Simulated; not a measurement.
## A self-consistent single point of a (111) slab of CaMgNi4 (cut from a parent of space group no. 216; 12 atoms in the cell) with the unnamed code

Level of theory: LDA (PW92), default PAW files made with PBE (plane waves; the unnamed code).

The input file:

Unnamed-code input:
```yaml
crystal:
  lattice:
    - [4.924972, 0.000000, 0.000000]
    - [2.462486, 4.265151, 0.000000]
    - [0.000000, 0.000000, 20.530684]
  atoms:
    - { symbol: Ca, position: [0.608469, 0.608469, 0.340953] }
    - { symbol: Ca, position: [0.941802, 0.941802, 0.536816] }
    - { symbol: Mg, position: [0.941802, 0.941802, 0.389919] }
    - { symbol: Mg, position: [0.275136, 0.275136, 0.585781] }
    - { symbol: Ni, position: [0.944309, 0.440549, 0.463184], spin: 2.0 }
    - { symbol: Ni, position: [0.440549, 0.944309, 0.463184], spin: 2.0 }
    - { symbol: Ni, position: [0.275136, 0.275136, 0.365988], spin: 2.0 }
    - { symbol: Ni, position: [0.440549, 0.440549, 0.463184], spin: 2.0 }
    - { symbol: Ni, position: [0.277642, 0.773882, 0.659047], spin: 2.0 }
    - { symbol: Ni, position: [0.773882, 0.277642, 0.659047], spin: 2.0 }
    - { symbol: Ni, position: [0.608469, 0.608469, 0.561852], spin: 2.0 }
    - { symbol: Ni, position: [0.773882, 0.773882, 0.659047], spin: 2.0 }
basis:
  ecutwfc: 30.9 Ry
kpoints:
  mp_grid: { grid: [4, 4, 1] }
hamiltonian:
  xc: lda
  pseudopotentials: { kind: paw }
magnetization:
  spin_polarized: true
scf:
  occupations: { method: fermi_dirac, width: 0.0073 Ry }
output:
  forces: true
  eigenvalues: true
  stress: true
```

The program printed (abridged):

```
WARN the atoms were moved onto the symmetric positions of the space group found under crystal.symmetry.tolerance 1.0e-5 (fractional …
WARN dft: RAYON_NUM_THREADS=1 ignored (pool sized by the plan → 1); use --threads N
Pseudopotentials: kind: paw
Pseudopotential: Ca, paw, valence charge 10
Pseudopotential: Mg, paw, valence charge 10
Pseudopotential: Ni, paw, valence charge 18
Crystal: 12 atoms, lattice volume = 431.262 Å³
Basis set: ecut = 420.4159175005146 eV, 8463 PW (Γ)
Bands: 120, of which v1, the nominal top of the filled ones, is band 92 counted from 1 (91 counted from 0)
Symmetry: 6 space group operations
Space group: P3m1 (ITA 156), of the structure as read, at distance tolerance 7.6e-5 Å
Magnetic group: BNS 156.49 (UNI 1279), of the structure as read, at distance tolerance 7.6e-5 Å
k-points: 4 of 16 (time reversal used)
PAW frozen core: Ca, regenerated for the run's functional, and the local potential with it
PAW frozen core: Mg, regenerated for the run's functional, and the local potential with it
PAW frozen core: Ni, regenerated for the run's functional, and the local potential with it
Initial density: superposition of atomic densities (neutral atoms: chi_scale 0, normalization atom)
Starting moments: Σ|m| = 16 μB on 8 of 12 sites
Initial wavefunctions: pseudopotential atomic-orbital guess
Eigensolver: davidson
Functional: x = slater, c = lda
SCF iter   1: F=—  HF=-53528.259272 eV  |F-HF|=—  |Δ(HF+E_count)|=         —  Δρ=8.69e-2 (↑8.69e-2 ↓8.36e-2)  dr2=2.85e1  dr2_m=2.79e1  M=4.579 μB ∫|m|=5.609 μB  β_m=0.30  ethr=3.10e-3  ⟨swp⟩=14.5  Hψ=5927  notcnv=0  defer=29
Mixer restart at iter 1: flushing history
all-band conjugate gradients solve this SCF's bands
preconditioner: auto → LDOS
spin=Collinear: LDOS preconditioning applied to the charge; magnetization (m = ρ↑ − ρ↓) channel mixes plain (no charge-response kernel on spin).
SCF iter   2: F=—  HF=-53527.217832 eV  |F-HF|=—  |Δ(HF+E_count)|=    1.04e0  Δρ=7.31e-2 (↑5.78e-2 ↓7.31e-2)  dr2=5.43e0  dr2_m=1.67e1  M=3.938 μB ∫|m|=4.837 μB  β_m=0.63  ethr=3.10e-3  ⟨swp⟩=2.9  Hψ=1531  notcnv=0  defer=83
SCF iter   3: F=—  HF=-53536.521961 eV  |F-HF|=—  |Δ(HF+E_count)|=    9.30e0  Δρ=4.85e-2 (↑4.85e-2 ↓2.40e-2)  dr2=1.46e1  dr2_m=1.20e0  M=2.756 μB ∫|m|=3.467 μB  β_m=0.55  ethr=2.95e-3  ⟨swp⟩=4.0  Hψ=2025  notcnv=0  defer=83
   [... lines left out ...]
iter 26 met the thresholds in force, and the SCF goes on: an eigenvalue changes by 2.28 meV, over its tolerance of 1.00 meV (output.eigenvalues, Limitations)
SCF iter  26: F=-53532.817653 eV  HF=-53532.817654 eV  |F-HF|=8.22e-10  |Δ(HF+E_count)|=  2.91e-11  Δρ=2.16e-7 (↑1.41e-7 ↓2.16e-7)  dr2=1.04e-9  dr2_m=1.21e-11  M=1.758 μB ∫|m|=2.033 μB  β_m=1.00  ethr=1.67e-12  ⟨swp⟩=1.0  Hψ=1952  notcnv=0  κ⁻¹=2.7e-5(r=7)
iter 27 met the thresholds in force, and the SCF goes on: an eigenvalue changes by 1.47 meV, over its tolerance of 1.00 meV (output.eigenvalues, Limitations)
SCF iter  27: F=-53532.817654 eV  HF=-53532.817654 eV  |F-HF|=7.28e-12  |Δ(HF+E_count)|=  1.02e-10  Δρ=1.24e-7 (↑8.25e-8 ↓1.24e-7)  dr2=3.79e-10  dr2_m=4.93e-12  M=1.758 μB ∫|m|=2.033 μB  β_m=1.00  ethr=1.00e-12  ⟨swp⟩=1.1  Hψ=2015  notcnv=0  κ⁻¹=1.3e-5(r=8)
SCF iter  28: F=-53532.817653 eV  HF=-53532.817654 eV  |F-HF|=2.47e-10  |Δ(HF+E_count)|=  2.18e-10  Δρ=7.40e-8 (↑4.12e-8 ↓7.40e-8)  dr2=1.06e-10  dr2_m=1.56e-12  M=1.758 μB ∫|m|=2.033 μB  ethr=1.00e-12  ⟨swp⟩=1.0  Hψ=1952  notcnv=0
SCF 1 converged in 28 iterations: F = -53532.817653 eV  dr2 = 1.06e-10
SCF converged after 28 iterations
an eigenvalue changed by more than its tolerance at an iteration that met the thresholds in force, so the SCF went on 8 times, its first undamped step at …
Magnetization: 1.7576 μB (92.8788 up, 91.1212 down)
Absolute magnetization: 2.0334 μB (∫|ρ↑−ρ↓|, with the PAW one-centre terms)
Spin contamination: 0.1005 ħ² per cell (⟨S²⟩ above its minimum at these occupations)
Per-site moments (μB) at R_I (Å): [(0.00035520536533181123, 1.1919250084575683), (-0.015722511609584534, 1.191920517921576), (-0.00029506406495048633, 1.1902973918702897), (-0.012696873531814399, 1.1902811528397501), (0.05884050332464216, [...]
Free energy (F): -53532.817653 eV
Harris-Foulkes:  -53532.817654 eV  (|F-HF|=2.47e-10)
Internal energy: -53532.342998 eV  (E = F + TS)
E sigma→0 (E₀):  -53532.580326 eV
Entropy (-TS):   -0.474656 eV (-39.555 meV/atom)
Fermi energy:    2.565439 eV
--- Per-component energies (eV) ---
  E_band       = -5533.271990
  E_kinetic    = 2980.685745
  E_local      = -228084.725084  (includes V_loc(G=0)·N_el)
  E_nonlocal   = 5457.212304
  E_hartree    = 109913.824844
  E_xc         = -996.914882
  E_vxc        = -1280.652673  (∫ρ·V_xc dr)
  E_paw        = -14700.827697  (= ΣΔE_a)
  E_vpaw       = -4433.445574  (= ΣTr[D̂ρ^β])
  E_aug_tail   = 0.003430  (compensation charges beyond the density's cutoff)
  E_ewald      = 71894.058089
  E_core_change = 4.340254  (= ΣΔE_core)
  E_smearing   = -0.474656  (= −TS)
  E_closure    = 0.000000  (closes the sum)
  Σ components = -53532.817653   (vs F -53532.817653, Δ=0.00e0)
--- Forces (eV/Å), atoms counted from 1 ---
  atom   1  Ca     0.00000000    -0.00000000    -0.50827898
  atom   2  Ca    -0.00000000    -0.00000000     0.16841879
  atom   3  Mg     0.00000000     0.00000000     0.64529635
  atom   4  Mg     0.00000000     0.00000000     0.88199744
  atom   5  Ni    -0.03438537     0.01985240    -0.16389453
  atom   6  Ni     0.00000000    -0.03970480    -0.16389453
  atom   7  Ni     0.00000000     0.00000000     1.45556188
   [... lines left out ...]
  max |Σ_I F_I| component: 2.30e-4 eV/Å
--- Stress (GPa, compression-positive) ---
       -4.311819       0.000000      -0.000000
       -0.000000      -4.311819       0.000000
       -0.000000       0.000000      -3.384962
  P = ⅓ Tr σ = -4.0029 GPa (-40.029 kbar)
  The stress holds the Pulay correction. Without it, at fixed plane waves, as pw.x and ABINIT print it: P = -4.0227 GPa
--- Band table (eV; the first three rows and the last of 8) ---
  k-point 0 ↑: bands = ["-99.6195", "-99.4578", "-99.4376", "-99.4376", "-99.4208", "-99.4004", "-99.4004", "-99.0408", "-72.0893", "-71.9622", "-60.6373", "-60.5674", "-60.4619", "-60.4619", "-60.4351", "-60.3699", "-60.3699", "-60.3104", [...]
  k-point 1 ↑: bands = ["-99.6195", "-99.4552", "-99.4401", "-99.4376", "-99.4183", "-99.4030", "-99.4004", "-99.0408", "-72.0893", "-71.9622", "-60.6272", "-60.5587", "-60.4762", "-60.4593", "-60.4197", "-60.3697", "-60.3695", "-60.3209", [...]
  k-point 2 ↑: bands = ["-99.6195", "-99.4512", "-99.4442", "-99.4376", "-99.4142", "-99.4071", "-99.4004", "-99.0408", "-72.0893", "-71.9622", "-60.6176", "-60.5411", "-60.4991", "-60.4566", "-60.3992", "-60.3691", "-60.3669", "-60.3389", [...]
  k-point 3 ↓: bands = ["-99.3481", "-99.3405", "-99.3340", "-99.3289", "-99.0153", "-98.9053", "-98.8981", "-98.8914", "-72.0894", "-71.9652", "-60.3404", "-60.2974", "-60.2549", "-60.2276", "-60.1407", "-60.1313", "-60.1265", "-60.1201", [...]
```

The run converged in 28 iterations.

The starting cell comes from a database of computed structures (which also holds hypothetical and non-ambient phases and stackings), without a prior relaxation at this level. The slab is cut from that crystal, and its faces are unrelaxed. Its lattice was rescaled by up to half a per cent. The moments shrank to a small part of their start, a low-spin state that need not be the lowest. The two faces of this cut differ, and no dipole correction was used. Forces in this geometry exceed 1 eV/Å.

These are the values that this program gave, and no reference: magnetic slabs can end in a higher state.

Cost on one core of a shared machine: roughly 90 s.
